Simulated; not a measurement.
## Convergence study of the k-point mesh for MgH2 (Cmm2, 6 atoms in the cell)

```yaml
crystal:
  lattice:
    - [4.53356, 0.00000, 0.00000]
    - [0.00000, 4.53356, 0.00000]
    - [0.00000, 0.00000, 3.02906]
  atoms:
    - { symbol: Mg, position: [0.00000, 0.00000, 0.01651] }
    - { symbol: Mg, position: [0.50000, 0.50000, 0.50000] }
    - { symbol: H, position: [0.30400, 0.30400, 0.00000] }
    - { symbol: H, position: [0.80400, 0.19600, 0.50000] }
    - { symbol: H, position: [0.19600, 0.80400, 0.50000] }
    - { symbol: H, position: [0.69600, 0.69600, 0.00000] }
```

Computed with PBE (plane waves, PAW).

Base settings: basis.ecutwfc = 420 eV; kpoints.mp_grid.grid = 6 6 8; hamiltonian.xc = pbe; hamiltonian.pseudopotentials = {kind: paw} (the program's default PAW files); scf.occupations.method = fermi_dirac; scf.occupations.width = 0.01 eV.

The second cell is the first with its lattice scaled by 0.98.

Only quantities that move along the ladder and can be compared are tabulated.

The count of work is k-points × plane waves × bands × iterations; it is no time. 

The starting cell has typed, rounded lattice constants, without a prior relaxation at this level. Its lattice was rescaled by up to half a per cent. One atom was moved a little off its site on purpose. The program's pressure includes its estimate of the finite-basis (Pulay) stress.

| kpoints.mp_grid.grid | free energy less the last step's (meV/atom) | energy of the compressed cell less the first (meV/atom) | pressure (GPa) | largest difference of a force vector from the last step's (eV/Å) | gap on the mesh (eV) | count of work / last |
|---|---|---|---|---|---|---|
| 1 1 2 | 255.99 | 21.98 | 3.91 | 0.330 | 4.843 | 0.0023 |
| 2 2 2 | 32.96 | 6.21 | 0.00 | 0.011 | 3.861 | 0.0068 |
| 2 2 3 | 15.05 | 5.08 | -0.29 | 0.010 | 5.150 | 0.0068 |
| 3 3 4 | 1.19 | 3.83 | -0.57 | 0.005 | 3.856 | 0.014 |
| 3 3 5 | 1.11 | 3.82 | -0.58 | 0.003 | 4.174 | 0.014 |
| 4 4 5 | 0.05 | 3.68 | -0.61 | 0.000 | 4.317 | 0.024 |
| 4 4 6 | 0.11 | 3.68 | -0.61 | 0.000 | 3.810 | 0.032 |
| 5 5 7 | 0.01 | 3.67 | -0.62 | 0.000 | 3.914 | 0.041 |
| 5 5 8 | 0.01 | 3.67 | -0.62 | 0.000 | 3.731 | 0.051 |
| 6 6 8 | 0.00 | 3.66 | -0.62 | 0.000 | 3.771 | 0.074 |
| 6 6 9 | 0.00 | 3.68 | -0.61 | 0.000 | 3.871 | 0.074 |
| 7 7 10 | 0.00 | 3.67 | -0.62 | 0.000 | 3.701 | 0.11 |
| 8 8 11 | 0.00 | 3.67 | -0.62 | 0.000 | 3.792 | 0.14 |
| 9 9 13 | 0.00 | 3.66 | -0.62 | 0.000 | 3.796 | 0.20 |
| 10 10 14 | 0.00 | 3.67 | -0.62 | 0.000 | 3.685 | 0.28 |
| 11 11 16 | 0.00 | 3.66 | -0.62 | 0.000 | 3.720 | 0.37 |
| 12 12 17 | 0.00 | 3.67 | -0.62 | 0.000 | 3.723 | 0.44 |
| 13 13 19 | 0.00 | 3.67 | -0.62 | 0.000 | 3.707 | 0.56 |
| 14 14 21 | 0.00 | 3.67 | -0.62 | 0.000 | 3.724 | 0.72 |
| 16 16 23 | 0.00 | 3.67 | -0.62 | 0.000 | 3.708 | 1.0 |

Coarsest kpoints.mp_grid.grid that holds the forces within 0.02 eV/Å of the last step, with all finer ones: 2 2 2, at 0.0068 of the last step's count of work; the step before is off by 0.33 eV/Å.

Coarsest kpoints.mp_grid.grid that holds the free energy within 0.5 meV/atom of the last step, with all finer ones: 4 4 5, at 0.024 of the last step's count of work; the step before is off by 1.1 meV/atom.

The energy difference between the two cells stays within 1 meV/atom of the last step's from 3 3 4 on, the total only from 4 4 5 on: much of the error is common to both cells and cancels.

The gap on the mesh jumps up and down from mesh to mesh; it is no smooth measure of convergence.

Keys are those of the program.
